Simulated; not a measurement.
# Step by step: energy of one form of SrMnO3 over another

We look at the energy of one form of SrMnO3 over another. The value is E(A) − E(B), in meV per atom.

A: SrMnO3 (cubic perovskite, Pm-3m), 10 atoms in the cell; spin state with r2SCAN: moments up on 1 and down on 1 atoms, net moment 0.0 μB a cell.
```
CELL_PARAMETERS angstrom
      0.00000     3.79111     3.79111
      3.79111     0.00000     3.79111
      3.79111     3.79111     0.00000
ATOMIC_POSITIONS crystal
  Sr 0.75000 0.75000 0.75000
  Mn 0.00000 0.00000 0.00000
  O  0.25000 0.75000 0.75000
  O  0.75000 0.75000 0.25000
  O  0.75000 0.25000 0.75000
  Sr 0.25000 0.25000 0.25000
  Mn 0.50000 0.50000 0.50000
  O  0.75000 0.25000 0.25000
  O  0.25000 0.25000 0.75000
  O  0.25000 0.75000 0.25000
```
Directions of the spins, in the order of the atoms (0 for none): 0 + 0 0 0 0 - 0 0 0.

B: SrMnO3 (P6₃/mmc), 20 atoms in the cell; this is a cell whose start was taken from, or built on, an entry of a structure database, and that this text hasn't matched to a measured one; spin state with r2SCAN: moments up on 2 and down on 2 atoms, net moment 0.0 μB a cell.
```
CELL_PARAMETERS angstrom
      5.43833     0.00000     0.00000
     -2.71916     4.70973     0.00000
      0.00000     0.00000     9.04412
ATOMIC_POSITIONS crystal
  Sr 0.00000 0.00000 0.00000
  Sr 0.00000 0.00000 0.50000
  O  0.81903 0.63805 0.25000
  O  0.18097 0.81903 0.75000
  O  0.36195 0.18097 0.25000
  O  0.18097 0.36195 0.75000
  O  0.81903 0.18097 0.25000
  O  0.63805 0.81903 0.75000
  Sr 0.33333 0.66667 0.25000
  Sr 0.66667 0.33333 0.75000
  Mn 0.33333 0.66667 0.61314
  Mn 0.66667 0.33333 0.11314
  Mn 0.33333 0.66667 0.88686
  Mn 0.66667 0.33333 0.38686
  O  0.50000 0.00000 0.00000
  O  0.50000 0.50000 0.50000
  O  0.00000 0.50000 0.00000
  O  0.50000 0.00000 0.50000
  O  0.50000 0.50000 0.00000
  O  0.00000 0.50000 0.50000
```
Directions of the spins, in the order of the atoms (0 for none): 0 0 0 0 0 0 0 0 0 0 + + - - 0 0 0 0 0 0.

Setting: static, neutral cells (PAW) whose structures rest at the r2SCAN level. The program runs with its default PAW set. Larger cells are relaxed on a coarser mesh till forces fall under 0.03 eV/Å, which some starts already meet. A dispersion term (D3(BJ), or D4 for r2SCAN) was computed beside these levels and is taken off wherever the name lacks it. The PAW files were made for PBE and serve at the other functionals too. Space groups of crystals are read within 0.01 Å. The d electrons get no Hubbard U. No search over spin orders was made beyond those shown. The spin orders are those of the cells' starts and needn't be alike or lowest, so part of the difference may be magnetic.

Total energies of the cells in eV, at zero smearing width. They compare only within one column; the weights balance every element.

```tsv
cell	atoms	weight	r2SCAN
A: SrMnO3 (cubic perovskite)	10	+2	-18340.06943
B: SrMnO3 (P6₃/mmc)	20	−1	-36680.89755
```

r2SCAN: 2 × (-18340.06943) − (-36680.89755) = 0.759 eV; dividing by 20 atoms gives 38 meV/atom.
